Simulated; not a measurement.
Start of a relaxation of Ba(Zr,Ti)S3 alloy cell Ba2TiZrS6 (GdFeO3-type perovskite start), prepared with a machine-learned potential:

```xyz
20
Lattice="0.0000 0.0000 6.9490 7.0361 0.0060 0.0000 0.0084 9.8457 0.0000" Properties=species:S:1:pos:R:3 pbc="T T T"
Ba     0.3092     2.2984     0.0753
Ba     6.7354     7.5533     6.8737
Ba     3.2173     7.5503     3.5499
Ba     3.8273     2.3014     3.3992
Ti     0.0000     0.0000     3.4745
Ti     3.5181     0.0030     0.0000
Zr     3.5223     4.9259     0.0000
Zr     0.0042     4.9229     3.4745
S      6.9974     2.3910     3.8856
S      0.0471     7.4607     3.0634
S      3.5652     7.4637     0.4111
S      3.4794     2.3880     6.5379
S      1.5687     9.5911     5.4172
S      5.4759     0.2606     1.5319
S      1.9578     0.2576     1.9427
S      5.0868     9.5941     5.0064
S      4.9616     5.2629     4.8873
S      2.0830     4.5888     2.0618
S      5.6011     4.5918     1.4128
S      1.4435     5.2599     5.5363
```

All values below come from PBE (plane waves to 420 eV, PAW). No spin–orbit coupling; the runs are not spin-polarised. Its k-point mesh 3×3×2, Fermi–Dirac width 0.01 eV.

Held fixed: nothing of the cell; free forces relaxed under 0.03 eV/Å.

### Question
What does it relax into, and how much energy is released?

### Answer
The energy falls by 0.092 eV, and the end has space group P2_1/c, which the start had and the run cannot lower.

```xyz
20
Lattice="0.0000 0.0000 6.9438 6.9998 -0.0228 0.0000 -0.0319 9.8560 0.0000" Properties=species:S:1:pos:R:3 pbc="T T T"
Ba     0.2762     2.3619     0.0448
Ba     6.6917     7.4713     6.8989
Ba     3.1918     7.4827     3.5167
Ba     3.7761     2.3505     3.4270
Ti     0.0000     0.0000     3.4719
Ti     3.4999    -0.0114     0.0000
Zr     3.4840     4.9166     0.0000
Zr    -0.0159     4.9280     3.4719
S      6.9819     2.3669     3.8367
S     -0.0140     7.4663     3.1071
S      3.4859     7.4549     0.3648
S      3.4820     2.3783     6.5789
S      1.5373     9.5869     5.3551
S      5.4306     0.2464     1.5886
S      1.9307     0.2578     1.8833
S      5.0372     9.5755     5.0605
S      4.8967     5.1999     4.8724
S      2.0712     4.6333     2.0714
S      5.5711     4.6220     1.4005
S      1.3968     5.2113     5.5433
```
